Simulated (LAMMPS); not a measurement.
An MD run on KBr (rock salt), 1728 atoms, at 600 K and 0 GPa, heated as the crystal.

Level of theory: classical MD, pair style eim, file ffield.eim (LAMMPS).

Question: Give probability per degree against angle (°) as the simulation yields it.

Answer: State found: crystal; no diffusion seen in 30 ps.
```csv
angle (°),"probability per degree, Br-K-Br"
76.50,0.0000
79.50,0.0001
82.50,0.0034
85.50,0.0329
88.50,0.0985
91.50,0.0960
94.50,0.0319
97.50,0.0037
100.5,0.0001
103.5,0.0000
106.5,0.0000
109.5,0.0000
112.5,0.0000
115.5,0.0000
118.5,0.0000
121.5,0.0000
124.5,0.0000
127.5,0.0000
130.5,0.0000
133.5,0.0000
136.5,0.0000
139.5,0.0000
142.5,0.0000
145.5,0.0000
148.5,0.0000
151.5,0.0000
154.5,0.0000
157.5,0.0000
160.5,0.0000
163.5,0.0000
166.5,0.0001
169.5,0.0012
172.5,0.0107
175.5,0.0310
178.5,0.0237
```
